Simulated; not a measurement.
Start of a relaxation of (InP)7/(AlAs)7 wurtzite (11-20) superlattice on InP (InP and AlAs held in this type, which need not be the stable form):

```xyz
56
Lattice="7.2856 0.0000 0.0000 0.0000 6.9016 0.0000 0.0000 0.0000 28.5024" Properties=species:S:1:pos:R:3 pbc="T T T"
In     0.0000     0.0000     0.0000
P      0.0000     2.5950     0.0000
In     4.8570     3.4508     0.0000
P      4.8570     6.0458     0.0000
In     3.6428     0.0000     2.1038
P      3.6428     2.5950     2.1038
In     1.2143     3.4508     2.1038
P      1.2143     6.0458     2.1038
In     0.0000     0.0000     4.2077
P      0.0000     2.5950     4.2077
In     4.8570     3.4508     4.2077
P      4.8570     6.0458     4.2077
In     3.6428     0.0000     6.3115
P      3.6428     2.5950     6.3115
In     1.2143     3.4508     6.3115
P      1.2143     6.0458     6.3115
In     0.0000     0.0000     8.4154
P      0.0000     2.5950     8.4154
In     4.8570     3.4508     8.4154
P      4.8570     6.0458     8.4154
In     3.6428     0.0000    10.5193
P      3.6428     2.5950    10.5193
In     1.2143     3.4508    10.5193
P      1.2143     6.0458    10.5193
In     0.0000     0.0000    12.6231
P      0.0000     2.5950    12.6231
In     4.8570     3.4508    12.6231
P      4.8570     6.0458    12.6231
Al     3.6428     0.0000    14.6590
As     3.6428     2.5950    14.6590
Al     1.2143     3.4508    14.6590
As     1.2143     6.0458    14.6590
Al     0.0000     0.0000    16.6269
As     0.0000     2.5950    16.6269
Al     4.8570     3.4508    16.6269
As     4.8570     6.0458    16.6269
Al     3.6428     0.0000    18.5948
As     3.6428     2.5950    18.5948
Al     1.2143     3.4508    18.5948
As     1.2143     6.0458    18.5948
Al     0.0000     0.0000    20.5628
As     0.0000     2.5950    20.5628
Al     4.8570     3.4508    20.5628
As     4.8570     6.0458    20.5628
Al     3.6428     0.0000    22.5307
As     3.6428     2.5950    22.5307
Al     1.2143     3.4508    22.5307
As     1.2143     6.0458    22.5307
Al     0.0000     0.0000    24.4986
As     0.0000     2.5950    24.4986
Al     4.8570     3.4508    24.4986
As     4.8570     6.0458    24.4986
Al     3.6428     0.0000    26.4665
As     3.6428     2.5950    26.4665
Al     1.2143     3.4508    26.4665
As     1.2143     6.0458    26.4665
```

Calculation: PBE (plane waves to 420 eV, PAW). Spin–orbit coupling is left out. Its k-point mesh 4×4×1, Fermi–Dirac width 0.01 eV.

Held fixed: cell quantities a, b, angles; free forces relaxed under 0.02 eV/Å.

Q: What does it relax into, and how much energy is released?

A: The energy falls by 0.799 eV, and the end has space group Pmc2_1, which the start had and the run cannot lower.

```xyz
56
Lattice="7.2856 0.0000 0.0000 0.0000 6.9016 0.0000 0.0000 0.0000 28.5577" Properties=species:S:1:pos:R:3 pbc="T T T"
In    -0.0147     0.0703     0.0091
P      0.0457     2.6760    -0.0366
In     4.8717     3.5211     0.0091
P      4.8113     6.1268    -0.0366
In     3.6244     0.0841     2.0986
P      3.6668     2.6738     2.1253
In     1.2326     3.5349     2.0986
P      1.1902     6.1245     2.1253
In    -0.0128     0.0889     4.2270
P      0.0144     2.6763     4.2111
In     4.8699     3.5397     4.2270
P      4.8426     6.1271     4.2111
In     3.6348     0.0873     6.3238
P      3.6520     2.6745     6.3238
In     1.2222     3.5380     6.3238
P      1.2050     6.1252     6.3238
In    -0.0128     0.0889     8.4206
P      0.0144     2.6763     8.4366
In     4.8699     3.5397     8.4206
P      4.8426     6.1271     8.4366
In     3.6244     0.0841    10.5490
P      3.6668     2.6738    10.5223
In     1.2326     3.5349    10.5490
P      1.1902     6.1245    10.5223
In    -0.0147     0.0703    12.6385
P      0.0457     2.6760    12.6842
In     4.8717     3.5211    12.6385
P      4.8113     6.1268    12.6842
Al     3.6650    -0.0468    14.6541
As     3.5423     2.4884    14.7172
Al     1.1920     3.4039    14.6541
As     1.3148     5.9392    14.7172
Al     0.0195    -0.0647    16.6533
As    -0.0648     2.4961    16.6271
Al     4.8375     3.3861    16.6533
As     4.9218     5.9468    16.6271
Al     3.6566    -0.0688    18.6141
As     3.5901     2.4961    18.6287
Al     1.2005     3.3820    18.6141
As     1.2670     5.9469    18.6287
Al     0.0097    -0.0680    20.6027
As    -0.0488     2.4968    20.6027
Al     4.8473     3.3828    20.6027
As     4.9058     5.9476    20.6027
Al     3.6566    -0.0688    22.5913
As     3.5901     2.4961    22.5766
Al     1.2005     3.3820    22.5913
As     1.2670     5.9469    22.5766
Al     0.0195    -0.0647    24.5521
As    -0.0648     2.4961    24.5782
Al     4.8375     3.3861    24.5521
As     4.9218     5.9468    24.5782
Al     3.6650    -0.0468    26.5513
As     3.5423     2.4884    26.4882
Al     1.1920     3.4039    26.5513
As     1.3148     5.9392    26.4882
```
